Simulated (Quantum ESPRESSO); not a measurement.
**Habitual settings against a tight run: HgSe (F-43m, 2 atoms in the cell)**

Self-consistent single point.

```xyz
2
Lattice="-3.1675 0.0000 3.1675 0.0000 3.1675 3.1675 -3.1675 3.1675 0.0000" Properties=species:S:1:pos:R:3 pbc="T T T"
Hg     0.0000     0.0000     0.0000
Se    -4.7513     4.7513     4.7513
```

Method of the run: PBE, GBRV 1.5 ultrasoft (PBE) pseudopotentials (plane waves; Quantum ESPRESSO 7.5).

Base settings: ecutwfc = 40 Ry; ecutrho = 200 Ry; occupations = smearing; smearing = gauss; degauss = 0.0099958 Ry; potentials = {Hg: hg_pbe_v1.uspp.F.UPF, Se: se_pbe_v1.uspp.F.UPF}; K_POINTS = automatic 12 12 12 0 0 0; conv_thr = 1e-10 Ry.

Tight run (finer mesh or higher cutoff; not a proven limit): ecutwfc: 40 Ry → 56 Ry; ecutrho: 200 Ry → 280 Ry; conv_thr: 1e-10 Ry → 7.3e-11 Ry; K_POINTS: automatic 12 12 12 0 0 0 → automatic 17 17 17 0 0 0. It gave Fermi level (on the code's own zero) 4.88 eV; pressure -1.37 GPa.

Quick runs, as changes from the base:
- A: the base itself
- B: ecutwfc: 40 Ry → 28 Ry; ecutrho: 200 Ry → 140 Ry; degauss: 0.0099958 Ry → 0.019992 Ry; conv_thr: 1e-10 Ry → 7.3e-05 Ry; K_POINTS: automatic 12 12 12 0 0 0 → automatic 8 8 8 0 0 0
- C: ecutwfc: 40 Ry → 24 Ry; ecutrho: 200 Ry → 120 Ry; smearing: gauss → mp; degauss: 0.0099958 Ry → 0.019992 Ry; conv_thr: 1e-10 Ry → 7.3e-06 Ry; pseudopotentials: {Hg: hg_pbe_v1.uspp.F.UPF, Se: se_pbe_v1.uspp.F.UPF} → {Hg: hg_lda_v1.uspp.F.UPF, Se: se_lda_v1.uspp.F.UPF}; K_POINTS: automatic 12 12 12 0 0 0 → automatic 1 1 1 1 1 1 [LDA (PZ)]
- D: smearing: gauss → cold; degauss: 0.0099958 Ry → 0.0147 Ry; K_POINTS: automatic 12 12 12 0 0 0 → automatic 4 4 4 0 0 0
- E: ecutwfc: 40 Ry → 20 Ry; ecutrho: 200 Ry → 100 Ry; smearing: gauss → mp; degauss: 0.0099958 Ry → 0.0147 Ry; K_POINTS: automatic 12 12 12 0 0 0 → automatic 4 4 4 1 1 1
- F: ecutwfc: 40 Ry → 20 Ry; ecutrho: 200 Ry → 100 Ry; conv_thr: 1e-10 Ry → 7.3e-05 Ry; K_POINTS: automatic 12 12 12 0 0 0 → automatic 2 2 2 1 1 1

Energies are extrapolated to zero smearing width, which holds to low order in the width alone (under cold and Methfessel-Paxton smearing the free energy itself is taken).

Dashes: pressure of B, C, F, not trusted under this conv_thr with d or f elements; energy of C, another energy zero.

† marks runs with another functional, U, potentials or spin treatment: their distance from the tight run is not a convergence error alone.

The count of work is k-points × plane waves × bands × iterations; it is no time. 

The starting cell comes from a database of computed structures (which also holds hypothetical and non-ambient phases and stackings), without a prior relaxation at this level. Its lattice was rescaled by a random factor within 2.5 % of one. The run gives no clean gap (levels at the Fermi energy touch, overlap or are partly filled at this smearing), which alone does not show that the compound is a metal.

| run | energy less tight (meV/atom) | pressure less tight (GPa) | count of work / tight |
|---|---|---|---|
| A | 2.5 | 0.05 | 0.26 |
| B | 6.0 | – | 0.035 |
| C† | – | – | 0.00095 |
| D | 28.7 | 0.31 | 0.029 |
| E | 45.6 | -1.86 | 0.013 |
| F | 78.5 | – | 0.0011 |

Among the runs at the tight run's level, the energy misses run from 2.5 to 78.5 meV/atom.
